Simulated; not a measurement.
**Defect calculation: O vacancy + Sc on the Zr site + Sc on the Zr site in metastable tetragonal ZrO2**

All values below come from PBE, PAW (plane waves to 420 eV). The supercell holds 96 host sites (2×2×2 repeats of the unit cell), with a 2×2×2 shifted k-point sampling for the final energies. Sites at the start: the O site; Zr 2.08 Å away; Zr 2.08 Å away. Only this one cell size was run. Spin–orbit coupling is left out. Each state is the lowest found from its start.

| charge | moment (μB) | largest move off a lattice site (Å) |
|---|---|---|
| +1 | 1.0 | 0.49 |
| 0 | not spin-polarised | 0.49 |
| −1 | 1.0 | 0.44 |

All states together cost about 4 core-hours (a rough figure).
